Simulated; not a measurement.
Start from Ca in the fcc (Cu type) structure (space group Fm-3m, No. 225; a = 5.527 Å; relaxed with 0.1 eV smearing). Axes: x, y, z lie along the cube axes.

All numbers come from PBE (plane waves to 420 eV, PAW, scalar-relativistic without spin-orbit coupling).

Perturbation: the cell is scaled by 1.0100 in all directions, atoms relaxed at fixed cell.

Question: Predict the stress tensor and what it implies for the stiffness.

Answer: Stress of the strained cell less that of the base (GPa, compression positive):
```
   -0.5     0.0     0.0
    0.0    -0.5     0.0
    0.0     0.0    -0.5
```

Then B = −ΔP/(ΔV/V₀) with ΔV/V₀ = 0.0303 gives secant stiffness values (nonlinear terms included at this strain): B ≈ 16 GPa.

No phonon test of stability was made.

The program is an electronic-structure code.
